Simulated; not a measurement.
```yaml
crystal:
  lattice:
    - [4.36992, 0.00000, 0.00000]
    - [0.00000, 4.36992, 0.00000]
    - [0.00000, 0.00000, 48.22731]
  atoms:
    - { symbol: Zn, position: [0.00000, 0.00000, 0.00305] }
    - { symbol: Se, position: [0.50000, 0.00000, 0.03033] }
    - { symbol: Zn, position: [0.50000, 0.50000, 0.05737] }
    - { symbol: Se, position: [0.00000, 0.50000, 0.08426] }
    - { symbol: Zn, position: [0.00000, 0.00000, 0.11120] }
    - { symbol: Se, position: [0.50000, 0.00000, 0.13812] }
    - { symbol: Zn, position: [0.50000, 0.50000, 0.16505] }
    - { symbol: Se, position: [0.00000, 0.50000, 0.19196] }
    - { symbol: Zn, position: [0.00000, 0.00000, 0.21889] }
    - { symbol: Se, position: [0.50000, 0.00000, 0.24580] }
    - { symbol: Zn, position: [0.50000, 0.50000, 0.27272] }
    - { symbol: Se, position: [0.00000, 0.50000, 0.29964] }
    - { symbol: Zn, position: [0.00000, 0.00000, 0.32656] }
    - { symbol: Se, position: [0.50000, 0.00000, 0.35348] }
    - { symbol: Zn, position: [0.50000, 0.50000, 0.38040] }
    - { symbol: Se, position: [0.00000, 0.50000, 0.40732] }
    - { symbol: Zn, position: [0.00000, 0.00000, 0.43424] }
    - { symbol: Se, position: [0.50000, 0.00000, 0.46116] }
    - { symbol: Zn, position: [0.50000, 0.50000, 0.48808] }
    - { symbol: Se, position: [0.00000, 0.50000, 0.51500] }
    - { symbol: Zn, position: [0.00000, 0.00000, 0.54192] }
    - { symbol: Se, position: [0.50000, 0.00000, 0.56884] }
    - { symbol: Zn, position: [0.50000, 0.50000, 0.59575] }
    - { symbol: Se, position: [0.00000, 0.50000, 0.62268] }
    - { symbol: Zn, position: [0.00000, 0.00000, 0.64959] }
    - { symbol: Se, position: [0.50000, 0.00000, 0.67652] }
    - { symbol: Zn, position: [0.50000, 0.50000, 0.70344] }
    - { symbol: Se, position: [0.00000, 0.50000, 0.73038] }
    - { symbol: Zn, position: [0.00000, 0.00000, 0.75726] }
    - { symbol: Se, position: [0.50000, 0.00000, 0.78431] }
    - { symbol: Zn, position: [0.50000, 0.50000, 0.81159] }
    - { symbol: Te, position: [0.00000, 0.50000, 0.84340] }
    - { symbol: Zn, position: [0.00000, 0.00000, 0.87530] }
    - { symbol: Te, position: [0.50000, 0.00000, 0.90732] }
    - { symbol: Zn, position: [0.50000, 0.50000, 0.93934] }
    - { symbol: Te, position: [0.00000, 0.50000, 0.97123] }
```

Calculation: PBE (plane waves to 420 eV, PAW). Scalar-relativistic, without spin–orbit coupling; with elements this heavy it can move edges by tenths of an eV. Its k-point mesh 6×6×1, Fermi–Dirac width 0.01 eV.

**Question.** This cell holds two materials in layers. Name them, and give its gap.

**Answer.** A (001) superlattice of 15 double layers of ZnSe and 3 of ZnTe (both in the zinc blende type), in-plane lattice that of ZnTe; the cell holds Zn18Se15Te3.
| Property | Value |
|---|---|
| PBE gap of the superlattice over the mesh and listed points off it | 0.63 eV |
